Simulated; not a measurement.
Consider a zigzag MoS2 nanoribbon, N = 6, bare edges.

The numbers are results of PBE (plane waves to 420 eV, PAW), not measurements. Mesh 1×1×20. Collinear spin, started with opposed moments, and moments remain. Isolated but for its images some 11 Å away. An idealised model, cut from the flat sheet. It keeps the symmetry and period of its start, so it need not be a minimum against all distortions. Values not marked SOC lack spin–orbit coupling. No Hubbard term is applied. Fermi–Dirac width 0.05 eV. The two edges differ, and the field of the images 11 Å away isn't corrected. Buckling under compression is shut out by symmetry and the short period.

Task: What do the calculations give?

Result: 
- period along the axis (18 atoms) = 3.152 Å
- largest distance between nuclei across the axis = 14.77 Å
- edge energy against the flat MoS2 sheet, per length of one edge = +0.697 eV/Å
- net spin moment = 0.51 μB a period
- PBE gap = none (under 0.01 eV)
- axial stiffness dF/dε = 200 nN
